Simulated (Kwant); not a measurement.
Model system: In0.53Ga0.47As/InP stack with 1 barrier. One parabolic valley. Leads of mass 0.041 mₑ with the band edge at 0; grid 0.1 nm; bias 0.075 V, dropping linearly over the stack.

```tsv
layer	thickness (nm)	band offset (eV)	mass (mₑ)
1	3.1	0.25	0.08
```

The device is made up for the run: typed textbook-type constants, with dimensions and the other settings drawn at random.

Model: one-band effective-mass tight-binding model in one dimension, coherent, no space charge (Kwant).

Sweep values stay those of the base run.

Base results: transmission at E = 0.09114 eV 0.14; mean transmission over the sweep 0.27; transmission at E = 0.3750 eV 0.57; transmission at E = 0.1858 eV 0.25.

Problem. What follows from this one change: height of the first barrier 0.25 → 0.3 eV?

Solution. transmission at E = 0.09114 eV 0.14 → 0.087; mean transmission over the sweep 0.27 → 0.19; transmission at E = 0.3750 eV 0.57 → 0.43; transmission at E = 0.1858 eV 0.25 → 0.17.

Problem. What follows from this one change: thickness of the first barrier 3.1 → 1.9 nm?

Solution. transmission at E = 0.09114 eV 0.14 → 0.41; mean transmission over the sweep 0.27 → 0.47; transmission at E = 0.3750 eV 0.57 → 0.61; transmission at E = 0.1858 eV 0.25 → 0.50.
